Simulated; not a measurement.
The parent structure is MgO in the wurtzite structure (space group P6_3mc, No. 186; a = 3.303 Å, c = 5.021 Å; a cell from a computed database, its experimental status unchecked). Axes: x lies along a and z along c of the hexagonal cell.

One thing is altered: a pure shear with ε_yz = ε_zy = 0.0388, atoms relaxed at fixed cell.

Levels (PAW): PBEsol (420 eV, no spin-orbit coupling); r2SCAN (500 eV, no spin-orbit coupling).

The geometry is relaxed with PBEsol.

| Item | Value |
|---|---|
| PBEsol electron mass | 0.33 mₑ (at Γ) |
| PBEsol pressure | 0.02 GPa |
| PBEsol lowest conduction level above the VBM at special points | Γ 3.26 eV; A 5.76 eV; M₂ 7.04 eV; L₂ 7.08 eV |

With r2SCAN at the same geometry, the electron mass becomes 0.36 mₑ (at Γ) (PBEsol: 0.33 mₑ (at Γ)); the pressure drops by 0.897 GPa to -0.87 GPa; the lowest conduction level above the VBM at special points goes from Γ 3.26 eV; A 5.76 eV; M₂ 7.04 eV; L₂ 7.08 eV to Γ 4.06 eV; A 6.57 eV; M₂ 7.92 eV; L₂ 7.96 eV.

Single points use the geometry relaxed with PBEsol. Their cutoffs differ, which shifts pressures a little. The levels and masses belong to the bands next to the band gap. The cells carry an imposed strain or load. Effective masses come from finite differences of ±0.01 Å⁻¹. Whether these cells are dynamically stable was not tested. This is not the structure that MgO has at room temperature and ambient pressure. k-point labels follow each cell's own Brillouin zone.
